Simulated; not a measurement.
## A computed series for AgI: thickness series

The reference is AgI in the zinc blende structure (space group F-43m, No. 216; a = 6.628 Å). Axes: x, y, z lie along the cube axes.

Free-standing slabs (2 atom(s) a layer) normal to [110] with 15 Å of vacuum; in-plane cell held at bulk.

Computed with PBE (plane waves to 420 eV, PAW, spin-orbit coupling left out).

Computed cases, in order: 1 layer; 2 layers; 3 layers; 4 layers; 5 layers; 6 layers; 7 layers.

Task: Between which two neighbouring cases does the gap turn between direct and indirect?

Result: Between 1 layer (2.70 eV, indirect, Z → Γ) and 2 layers (2.17 eV, direct at Γ). The whole series: 1 layer: 2.70 eV, indirect, Z → Γ; 2 layers: 2.17 eV, direct at Γ; 3 layers: 1.96 eV, direct at Γ; 4 layers: 1.83 eV, direct at Γ; 5 layers: 1.73 eV, direct at Γ; 6 layers: 1.66 eV, direct at Γ; 7 layers: 1.61 eV, direct at Γ.

With I present, leaving out spin-orbit coupling can change the band edges. Stability against distortions was not tested. Labels are those of the standard path for the cell's own space group.

The program is a code for electronic structure.
